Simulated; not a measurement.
Take AlN in the rock salt structure (space group Fm-3m, No. 225; a = 4.045 Å; a model cell, its experimental status unchecked) as the base.

It is then changed as follows: cell and atoms relaxed at a pressure of 0.3 GPa.

Levels (PAW): PBEsol (420 eV, no spin-orbit coupling); HSE06 (420 eV, spin-orbit coupling left out).

The geometry is relaxed with PBEsol.

- PBEsol band gap = 4.56 eV

With HSE06 at the same geometry, the band gap grows by 1.48 eV, from 4.56 eV to 6.04 eV.

Single points use the geometry relaxed with PBEsol. HSE06 was sampled on its mesh, a few special points and the semilocal edge points, so its gap is an upper bound. Load acts through the strain it causes; cell and atoms are relaxed under it. No phonon test of stability was made. The base started in Pnma and relaxed to Fm-3m at this level. This is not the structure that AlN has at room temperature and ambient pressure.
